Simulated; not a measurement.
Consider interstitial O in zinc-blende AlP, charge state -2. The step: a concerted move, in which O travels most; the atom moves 3.89 Å along (0.00, 0.50, 0.50) of the unit cell; the moving atom starts with neighbours 4 Al at 1.98 Å and ends with 4 Al at 1.98 Å. DFT values are from the program (plane-wave PAW, 420 eV unless said) in a cell of 64 host sites, spin-restricted, static, with no finite-size correction. The charge state is imposed; whether it is stable for some Fermi level was not computed. Sites that were not tried may lie lower. For the PBE band: the saddle point's order was not checked, and it lies on a symmetry element of the cell, where a band can be held.

```csv
Level,Forward barrier (eV),Cost of the band or of the saddle's single point
"PBE, a 2×2×2 k-point mesh shifted by half a step, band relaxed",2.35,very roughly 60 core-minutes
"PBE, a 3×3×3 k-point mesh shifted by half a step, same geometries",2.35,very roughly 4 core-minutes
"r2SCAN at 500 eV, a 2×2×2 k-point mesh shifted by half a step, same geometries",[?],very roughly 2.4 core-minutes
```

Question: Some entries are withheld; supply them.

Answer: 
- r2SCAN at 500 eV, a 2×2×2 k-point mesh shifted by half a step, same geometries, Forward barrier (eV): 2.65

The program is a first-principles code.
